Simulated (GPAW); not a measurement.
**Short convergence ladders for Br (Cm, 4 atoms in the cell)**

```xyz
4
Lattice="2.2333 -3.3250 0.0000 2.2333 3.3250 0.0000 0.0000 0.0000 8.6938" Properties=species:S:1:pos:R:3 pbc="T T T"
Br     3.8457     0.0000     7.7788
Br     2.8541     0.0000     3.3819
Br     1.6124     0.0000     5.3119
Br     0.6209     0.0000     0.9650
```

Base method: PBE, GPAW PAW datasets PBE (gpaw-data 1.0.1) (plane waves; GPAW).

Base settings: mode = pw; ecut = 550 eV; xc = PBE; kpts = 3 3 2; mesh shift (steps) = 0 0 0; occupations.name = fermi-dirac; occupations.width = 0.02 eV; nbands = -6; convergence.density = 1e-05 e/electron; convergence.bands = -4.

The count of work is k-points × plane waves × bands × iterations; it is no time. Core times come from one kind of shared machine, to one figure; runs under 30 s give none.

**The k-point mesh**

The second cell is the first with its lattice scaled by 0.98.

Only quantities that move along the ladder and can be compared are tabulated.

```csv
kpts,free energy less the last step's (meV/atom),energy of the compressed cell less the first (meV/atom),pressure (GPa),largest difference of a force vector from the last step's (eV/Å),gap on the mesh (eV),count of work / last,core time / last (rough)
2 2 1,-16.42,50.38,2.99,0.183,1.876,0.0059,–
3 3 2,-0.86,51.72,3.10,0.017,1.880,0.017,–
4 4 2,0.43,52.14,3.13,0.009,1.822,0.029,0.04
5 5 3,-0.02,52.04,3.12,0.001,1.880,0.050,0.06
7 7 3,-0.01,52.05,3.12,0.000,1.876,0.091,0.1
9 9 4,0.00,52.06,3.12,0.000,1.833,0.20,0.2
10 10 5,0.00,52.06,3.12,0.000,1.851,0.29,0.3
13 13 6,0.00,52.05,3.12,0.000,1.810,0.58,0.6
16 16 7,0.00,52.06,3.12,0.000,1.813,1.0,1
```

Coarsest kpts that holds the pressure within 0.1 GPa of the last step, with all finer ones: 3 3 2, at 0.017 of the last step's count of work; the step before is off by 0.13 GPa.

Coarsest kpts that holds the free energy within 5 meV/atom of the last step, with all finer ones: 3 3 2, at 0.017 of the last step's count of work; the step before is off by 16 meV/atom.

The gap on the mesh jumps up and down from mesh to mesh; it is no smooth measure of convergence.

**The SCF threshold**

Moved along: convergence.energy, convergence.eigenstates.

The mesh stays at the base's, so the ladder's end is converged at best in this setting alone.

Only quantities that move along the ladder and can be compared are tabulated; the gap is left out on so coarse a mesh.

```tsv
convergence.density	largest difference of a force vector from the last step's (eV/Å)	count of work / last
0.003 e/electron	0.076	0.20
0.001 e/electron	0.031	0.27
0.0003 e/electron	0.001	0.37
3e-05 e/electron	0.000	0.47
1e-05 e/electron	0.000	0.45
3e-06 e/electron	0.000	0.61
1e-07 e/electron	0.000	0.80
1e-08 e/electron	0.000	1.0
```

Coarsest convergence.density that holds the forces within 0.02 eV/Å of the last step, with all finer ones: 0.0003 e/electron, at 0.37 of the last step's count of work; the step before is off by 0.031 eV/Å.

**The width of Fermi-Dirac smearing**

The mesh stays at the base's, so the ladder's end is converged at best in this setting alone.

Only quantities that move along the ladder and can be compared are tabulated; the gap is left out on so coarse a mesh.

```tsv
occupations.width	free energy less the last step's (meV/atom)	pressure (GPa)	largest difference of a force vector from the last step's (eV/Å)
1 eV	-650.55	8.99	2.323
0.5 eV	-91.22	4.70	0.700
0.2 eV	-1.06	3.14	0.026
0.1 eV	0.00	3.10	0.000
```

Widest occupations.width that holds the pressure within 0.2 GPa of the last step, with all finer ones: 0.2 eV; the step before is off by 1.6 GPa.

Widest occupations.width that holds the forces within 0.02 eV/Å: not settled: the last two steps still differ by 0.026 eV/Å, over half the tolerance, so the ladder does not show it.

Widest occupations.width that holds the free energy within 5 meV/atom of the last step, with all finer ones: 0.2 eV; the step before is off by 91 meV/atom.

On the base run: the starting cell has typed, rounded lattice constants, without a prior relaxation at this level. Its lattice was rescaled by up to half a per cent. One atom was moved a little off its site on purpose. In the base run, with a pressure of about 3 GPa the cell is away from its equilibrium volume at this level. In the base run, forces exceed 1 eV/Å. Another mesh or the band path of this cell gives a smaller gap, so this value is not converged in the mesh.
